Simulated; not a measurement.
Surface dipole of N on the unreconstructed (0001) surface of hexagonal WC (top plane W) against coverage, at the site 'over C at depth 1.4 Å', the lowest in the largest cell among the sites where it stayed whole and in place in three cells or more (slabs this thin don't tell apart sites within some 0.05 eV). Each cell holds one N; the change of the work function counts from the clean slab in the same cell, the adsorption energy from ½ N2(g) (no zero-point or thermal terms).

Level of theory: PBE (plane waves to 420 eV, PAW).

Slabs of 7 planes (8.4 Å), the lower half held, dipole-corrected, Fermi-Dirac smearing 0.1 eV, no spin-orbit coupling.

| area an adsorbate A (Å²) | k-mesh | Δφ (eV) | E_ads (eV) | height (Å) | moment of the cell (μB) |
|---|---|---|---|---|---|
| 29.6 | 6x6 | 0.36 | -1.94 | 1.15 | no spin |
| 14.8 | 6x12 | 1.04 | -1.70 | 1.13 | no spin |
| 7.4 | 12x12 | 1.85 | -1.12 | 1.10 | no spin |

Problem. Work out the dipole that each adsorbate adds along the outward normal, from the Helmholtz relation, and say how it changes with coverage.

Solution. A sheet of dipoles p at n = 1/A per area shifts the vacuum level, Δφ = −e n p/ε₀, so p = −ε₀ A Δφ/e with ε₀ = 0.005526 e/(V·Å) and 1 e·Å = 4.803 D. A = 29.6 Å²: p = -0.059 e·Å = -0.28 D. A = 14.8 Å²: p = -0.085 e·Å = -0.41 D. A = 7.4 Å²: p = -0.076 e·Å = -0.36 D. The dipole points into the surface at the lowest coverage (positive end inward, raising the work function) and keeps that direction throughout. Its size doesn't change steadily: it is largest at the middle coverage and falls back to 128 % of its lowest-coverage size in the densest layer.

Topping's model of dipoles that weaken each other is not fitted: it wants three cells n × n with a clear dipole that keeps its sign and shrinks with coverage.

Binding. From the thinnest to the densest layer E_ads moves by 0.82 eV: binding is weaker in the densest layer. The k-meshes are equally dense in all three cells, but the slabs are thin, which leaves some hundredths of an eV open.
